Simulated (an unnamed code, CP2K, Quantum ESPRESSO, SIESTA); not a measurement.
## BeBiO₃ (Pm-3m, 5 atoms in the cell) computed with different codes at matched settings

Relaxation of cell and atoms. The cubic symmetry holds every atom at its site, so only the lattice constant changes; whether this structure is stable against distortions isn't tested.

```
BeBiO3
1.0
    3.67380     0.00000     0.00000
    0.00000     3.67380     0.00000
    0.00000     0.00000     3.67380
Be Bi O
1 1 3
Direct
  0.50000   0.50000   0.50000
  0.00000   0.00000   0.00000
  0.50000   0.50000   0.00000
  0.00000   0.50000   0.50000
  0.50000   0.00000   0.50000
```

Shared settings, as the unnamed code writes them: kpoints.mp_grid.grid = 6 6 6; scf.occupations.method = gaussian; scf.occupations.width = 0.05 eV. Potentials and cutoffs stand in the table.

```csv
code,model,final volume (Å³/atom),cutoff
unnamed code,"PBEsol, PAW files made with PBE",9.54,420 eV
Quantum ESPRESSO,"PBEsol, PseudoDojo standard norm-conserving (PBESOL) pseudopotentials",9.53,90 Ry
SIESTA,"GGA PBEsol, numerical atomic orbitals DZP, PseudoDojo PBEsol standard norm-conserving potentials (rewritten from UPF to PSML)",9.46,grid 400 Ry
CP2K,"PBEsol, GPW, DZVP-MOLOPT-PBE-GTH basis, GTH-PBE potentials (POTENTIAL_UZH)",9.92,grid 650 Ry
```

On the unnamed code's run: spin-orbit coupling is off.

The spread over the programs that give each value: final volume within 0.46 Å³/atom.

SIESTA and CP2K use small atom-centred bases, whose incompleteness enters pressures, forces and empty levels differently from a plane-wave cutoff. CP2K's potentials differ too: they were made for PBE, and the one for Bi keeps the 5d electrons in the core (5 valence electrons), while the other programs treat them as valence. The programs treat the finite-basis stress differently while the cell relaxes: the unnamed code adds an estimate of it.

The starting cell comes from a database of computed structures (which also holds hypothetical and non-ambient phases and stackings), without a prior relaxation at this level.

Left out of this page: GPAW (not drawn, or without a comparable value).

Keys are those of the unnamed code.
